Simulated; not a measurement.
Terminations of the (0001) surface of wurtzite ZnO (Zn plane on top), measured from the surface '2x2 with 2 H on 4 top atoms'. Atoms come from or go to: Br: ½ Br2(g), Cl: ½ Cl2(g), H: ½ H2(g), In: tetragonal indium, Mg: hcp Mg, O: ½ O2(g). ΔE is the energy of forming the row's surface from that one (negative: more stable at these reservoirs); the vacuum level's shift is aligned on the shared bottom. No zero-point or thermal terms. These are constructed structures in small cells; real faces may alloy, dewet or reconstruct in larger ones, and not all known structures of the face are among them. Slabs of about 14 Å with all that they carry, Fermi-Dirac smearing of 0.025 eV. Bottom of the slabs: H caps. Relaxed from the named starts with such symmetry as they have, on meshes of like density; energies extrapolated to zero smearing; no spin-orbit coupling, no U. Spin-polarised runs, if any, are marked in brackets, and their order is one that fits the cell; the others ran without spin. Where a second, spin-polarised start was run, the lower counts. A dash marks a value that is undefined for that row (no clear gap, or no work function of a gapped slab) or was not read reliably on its mesh.

Level of theory: PBE (plane waves to 420 eV, PAW).

| surface | atoms added per 1x1 | ΔE per 1x1 (eV) | slab gap (eV) | shift of the vacuum level (eV) | work function (eV) |
|---|---|---|---|---|---|
| 2x2 with 2 Cl on 4 top atoms (2 Cl–Zn bonds formed; like top atoms buckled by 0.5 Å) | +0.5 Cl, -0.5 H | -1.16 | 0.91 | 0.39 | – |
| OH on every top atom | +0.5 H, +1 O | (withheld) | – | 0.09 | 7.56 |
| 2x2 Mg adatom at H3 | -0.5 H, +0.25 Mg | 0.32 | – | -2.89 | – |
| 2x2 with 2 OH on 4 top atoms (2 O–Zn bonds formed) | +0.5 O | -1.56 | 1.05 | -1.86 | – |
| 2x2 In adatom at T4 [spin start, no net moment] | -0.5 H, +0.25 In | 0.31 | – | -2.54 | 3.53 |
| Br on every top atom | +1 Br, -0.5 H | -0.99 | – | -0.53 | 6.02 |
| 2x2 with 1 H on 4 top atoms [spin start, no net moment] | -0.25 H | -0.03 | – | -1.99 | – |
| 2x2 with 3 H on 4 top atoms (like top atoms buckled by 0.4 Å) [spin, 1.0 μB a cell] | +0.25 H | 0.42 | 0.40 | -0.48 | – |
| relaxed from the ideal Zn-terminated 1x1 | -0.5 H | 0.11 | – | -2.55 | – |

Complete the blanks.


- OH on every top atom, ΔE per 1x1 (eV): -1.82
